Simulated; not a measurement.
Take InAs in the zinc blende structure (space group F-43m, No. 216; a = 6.186 Å) as the base. Axes: x, y, z lie along the cube axes.

Method: DFT with PBE, PAW potentials and a 420 eV plane-wave cutoff, no spin-orbit coupling.

Strains are applied to the cell and any free atomic positions relax.

One change was made to it. Results:

| quantity | base | after |
|---|---|---|
| pressure (mean of the normal stresses, compression positive) | 0.0 GPa | 1.3 GPa |
| energy relative to the base (free energy F) | 0 meV/atom | +4.2 meV/atom |

### Question
What was done to the base?
(A) uniaxial strain ε_zz = −2.50 %
(B) uniaxial strain ε_zz = −1.50 %
(C) uniaxial strain ε_zz = +0.50 %

### Answer
A, uniaxial strain ε_zz = −2.50 %. For comparison, the energy relative to the base in the other runs: uniaxial strain ε_zz = +0.50 % gives +0.2 meV/atom; uniaxial strain ε_zz = −1.50 % gives +1.5 meV/atom.

A case with no gap was solved on a k-mesh chosen for an insulator, which is coarse for it. Whether these cells are dynamically stable was not tested. The final runs are not spin-polarised.
